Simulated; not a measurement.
# A computed series for MgF2: response to strain

The parent structure is MgF2 in the rutile structure (space group P4_2/mnm, No. 136; a = 4.622 Å, c = 3.046 Å). Axes: x, y, z lie along a, b, c of the conventional cell.

Strains are applied to the cell and any free atomic positions relax; under biaxial strain the out-of-plane vector relaxes too; under stress the whole cell relaxes.

Method: r2SCAN, without spin-orbit coupling.

Candidates:
(a) isotropic strain −5.62 %
(b) uniaxial stress, 5 GPa compression along x
(c) biaxial strain −0.51 %, plane normal [001], relaxed out of plane
(d) tensor shear ε_yz = +0.47 %

Base values:

The band gap comes out as 8.07 eV.

**Question.** Order them by band gap, highest first.

**Answer.** (a) isotropic strain −5.62 % (9.40 eV), (b) uniaxial stress, 5 GPa compression along x (8.21 eV), (c) biaxial strain −0.51 %, plane normal [001], relaxed out of plane (8.11 eV), (d) tensor shear ε_yz = +0.47 % (8.07 eV)

Stability under load was not tested beyond the relaxation.
